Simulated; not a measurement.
Start of a relaxation of (GaAs)7/(CdS)7 wurtzite (11-20) superlattice on GaAs (GaAs held in this type, which need not be the stable form):

```yaml
crystal:
  lattice:
    - [7.01270, 0.00000, 0.00000]
    - [0.00000, 6.67414, 0.00000]
    - [0.00000, 0.00000, 29.24361]
  atoms:
    - { symbol: Ga, position: [0.00000, 0.00000, 0.00000] }
    - { symbol: As, position: [0.00000, 0.37600, 0.00000] }
    - { symbol: Ga, position: [0.66667, 0.50000, 0.00000] }
    - { symbol: As, position: [0.66667, 0.87600, 0.00000] }
    - { symbol: Ga, position: [0.50000, 0.00000, 0.06925] }
    - { symbol: As, position: [0.50000, 0.37600, 0.06925] }
    - { symbol: Ga, position: [0.16667, 0.50000, 0.06925] }
    - { symbol: As, position: [0.16667, 0.87600, 0.06925] }
    - { symbol: Ga, position: [0.00000, 0.00000, 0.13850] }
    - { symbol: As, position: [0.00000, 0.37600, 0.13850] }
    - { symbol: Ga, position: [0.66667, 0.50000, 0.13850] }
    - { symbol: As, position: [0.66667, 0.87600, 0.13850] }
    - { symbol: Ga, position: [0.50000, 0.00000, 0.20775] }
    - { symbol: As, position: [0.50000, 0.37600, 0.20775] }
    - { symbol: Ga, position: [0.16667, 0.50000, 0.20775] }
    - { symbol: As, position: [0.16667, 0.87600, 0.20775] }
    - { symbol: Ga, position: [0.00000, 0.00000, 0.27700] }
    - { symbol: As, position: [0.00000, 0.37600, 0.27700] }
    - { symbol: Ga, position: [0.66667, 0.50000, 0.27700] }
    - { symbol: As, position: [0.66667, 0.87600, 0.27700] }
    - { symbol: Ga, position: [0.50000, 0.00000, 0.34625] }
    - { symbol: As, position: [0.50000, 0.37600, 0.34625] }
    - { symbol: Ga, position: [0.16667, 0.50000, 0.34625] }
    - { symbol: As, position: [0.16667, 0.87600, 0.34625] }
    - { symbol: Ga, position: [0.00000, 0.00000, 0.41551] }
    - { symbol: As, position: [0.00000, 0.37600, 0.41551] }
    - { symbol: Ga, position: [0.66667, 0.50000, 0.41551] }
    - { symbol: As, position: [0.66667, 0.87600, 0.41551] }
    - { symbol: Cd, position: [0.50000, 0.00000, 0.48693] }
    - { symbol: S, position: [0.50000, 0.37600, 0.48693] }
    - { symbol: Cd, position: [0.16667, 0.50000, 0.48693] }
    - { symbol: S, position: [0.16667, 0.87600, 0.48693] }
    - { symbol: Cd, position: [0.00000, 0.00000, 0.56054] }
    - { symbol: S, position: [0.00000, 0.37600, 0.56054] }
    - { symbol: Cd, position: [0.66667, 0.50000, 0.56054] }
    - { symbol: S, position: [0.66667, 0.87600, 0.56054] }
    - { symbol: Cd, position: [0.50000, 0.00000, 0.63415] }
    - { symbol: S, position: [0.50000, 0.37600, 0.63415] }
    - { symbol: Cd, position: [0.16667, 0.50000, 0.63415] }
    - { symbol: S, position: [0.16667, 0.87600, 0.63415] }
    - { symbol: Cd, position: [0.00000, 0.00000, 0.70775] }
    - { symbol: S, position: [0.00000, 0.37600, 0.70775] }
    - { symbol: Cd, position: [0.66667, 0.50000, 0.70775] }
    - { symbol: S, position: [0.66667, 0.87600, 0.70775] }
    - { symbol: Cd, position: [0.50000, 0.00000, 0.78136] }
    - { symbol: S, position: [0.50000, 0.37600, 0.78136] }
    - { symbol: Cd, position: [0.16667, 0.50000, 0.78136] }
    - { symbol: S, position: [0.16667, 0.87600, 0.78136] }
    - { symbol: Cd, position: [0.00000, 0.00000, 0.85497] }
    - { symbol: S, position: [0.00000, 0.37600, 0.85497] }
    - { symbol: Cd, position: [0.66667, 0.50000, 0.85497] }
    - { symbol: S, position: [0.66667, 0.87600, 0.85497] }
    - { symbol: Cd, position: [0.50000, 0.00000, 0.92857] }
    - { symbol: S, position: [0.50000, 0.37600, 0.92857] }
    - { symbol: Cd, position: [0.16667, 0.50000, 0.92857] }
    - { symbol: S, position: [0.16667, 0.87600, 0.92857] }
```

The numbers are results of PBE (plane waves to 420 eV, PAW), not measurements. Spin–orbit coupling is left out. Its k-point mesh 5×5×1, Fermi–Dirac width 0.01 eV.

Held fixed: cell quantities a, b, angles; free forces relaxed under 0.02 eV/Å.

Question: What does it relax into, and how much energy is released?

Answer: The energy falls by 0.844 eV, and the end has space group Pmc2_1, which the start had and the run cannot lower.

```yaml
crystal:
  lattice:
    - [7.01270, 0.00000, 0.00000]
    - [0.00000, 6.67414, 0.00000]
    - [0.00000, 0.00000, 29.31410]
  atoms:
    - { symbol: Ga, position: [0.99786, 0.98757, 0.00190] }
    - { symbol: As, position: [0.99542, 0.35658, 0.00145] }
    - { symbol: Ga, position: [0.66880, 0.48757, 0.00190] }
    - { symbol: As, position: [0.67125, 0.85658, 0.00145] }
    - { symbol: Ga, position: [0.50607, 0.98076, 0.07004] }
    - { symbol: As, position: [0.49386, 0.35462, 0.06904] }
    - { symbol: Ga, position: [0.16060, 0.48076, 0.07004] }
    - { symbol: As, position: [0.17281, 0.85462, 0.06904] }
    - { symbol: Ga, position: [0.00279, 0.98135, 0.13821] }
    - { symbol: As, position: [0.99727, 0.35546, 0.13912] }
    - { symbol: Ga, position: [0.66388, 0.48135, 0.13821] }
    - { symbol: As, position: [0.66940, 0.85546, 0.13912] }
    - { symbol: Ga, position: [0.50183, 0.98188, 0.20775] }
    - { symbol: As, position: [0.49807, 0.35591, 0.20775] }
    - { symbol: Ga, position: [0.16483, 0.48188, 0.20775] }
    - { symbol: As, position: [0.16860, 0.85591, 0.20775] }
    - { symbol: Ga, position: [0.00279, 0.98135, 0.27730] }
    - { symbol: As, position: [0.99727, 0.35546, 0.27639] }
    - { symbol: Ga, position: [0.66388, 0.48135, 0.27730] }
    - { symbol: As, position: [0.66940, 0.85546, 0.27639] }
    - { symbol: Ga, position: [0.50607, 0.98076, 0.34547] }
    - { symbol: As, position: [0.49386, 0.35462, 0.34646] }
    - { symbol: Ga, position: [0.16060, 0.48076, 0.34547] }
    - { symbol: As, position: [0.17281, 0.85462, 0.34646] }
    - { symbol: Ga, position: [0.99786, 0.98757, 0.41361] }
    - { symbol: As, position: [0.99542, 0.35658, 0.41405] }
    - { symbol: Ga, position: [0.66880, 0.48757, 0.41361] }
    - { symbol: As, position: [0.67125, 0.85658, 0.41405] }
    - { symbol: Cd, position: [0.49851, 0.00933, 0.48462] }
    - { symbol: S, position: [0.52017, 0.39538, 0.48395] }
    - { symbol: Cd, position: [0.16816, 0.50933, 0.48462] }
    - { symbol: S, position: [0.14650, 0.89538, 0.48395] }
    - { symbol: Cd, position: [0.99097, 0.01815, 0.55903] }
    - { symbol: S, position: [0.01908, 0.39841, 0.56044] }
    - { symbol: Cd, position: [0.67570, 0.51815, 0.55903] }
    - { symbol: S, position: [0.64759, 0.89841, 0.56044] }
    - { symbol: Cd, position: [0.49429, 0.01852, 0.63436] }
    - { symbol: S, position: [0.51642, 0.39959, 0.63319] }
    - { symbol: Cd, position: [0.17238, 0.51852, 0.63436] }
    - { symbol: S, position: [0.15024, 0.89959, 0.63319] }
    - { symbol: Cd, position: [0.99643, 0.01661, 0.70775] }
    - { symbol: S, position: [0.01465, 0.39816, 0.70775] }
    - { symbol: Cd, position: [0.67024, 0.51661, 0.70775] }
    - { symbol: S, position: [0.65201, 0.89816, 0.70775] }
    - { symbol: Cd, position: [0.49429, 0.01852, 0.78115] }
    - { symbol: S, position: [0.51642, 0.39959, 0.78232] }
    - { symbol: Cd, position: [0.17238, 0.51852, 0.78115] }
    - { symbol: S, position: [0.15024, 0.89959, 0.78232] }
    - { symbol: Cd, position: [0.99097, 0.01815, 0.85648] }
    - { symbol: S, position: [0.01908, 0.39841, 0.85507] }
    - { symbol: Cd, position: [0.67570, 0.51815, 0.85648] }
    - { symbol: S, position: [0.64759, 0.89841, 0.85507] }
    - { symbol: Cd, position: [0.49851, 0.00933, 0.93089] }
    - { symbol: S, position: [0.52017, 0.39538, 0.93156] }
    - { symbol: Cd, position: [0.16816, 0.50933, 0.93089] }
    - { symbol: S, position: [0.14650, 0.89538, 0.93156] }
```
